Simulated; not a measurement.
The parent structure is V$_{3}$Si in the A15 (Cr3Si type) structure (space group Pm-3n, No. 223; a = 4.701 Å). Axes: x, y, z lie along the cube axes.

Calculations: DFT with PBE, PAW potentials and a 420 eV plane-wave cutoff, scalar-relativistic without spin-orbit coupling.

For the base:

* **Band gap**: zero
* **Pressure**: 0.0 GPa

It is then changed as follows: the symmetric strain tensor [0.0162 0.0009 0.0012; 0.0009 -0.0072 0.0004; 0.0012 0.0004 0.0035]; the atoms relax in the strained cell.

Estimate the effect on the largest internal atomic displacement, band gap, energy relative to the base and pressure.

The largest internal atomic displacement amounts to 0.027 Å; the band gap remains zero; the energy grows by 2.1 meV/atom; the pressure (mean of the normal stresses, compression positive) goes from zero to -2.3 GPa.

Without a gap, meshes like the base's 10×10×10 leave anisotropic stresses uncertain by several tenths of a GPa, and small strain energies with them. No phonon test of stability was made. Seeded moments were not kept for the base. The final runs are not spin-polarised.
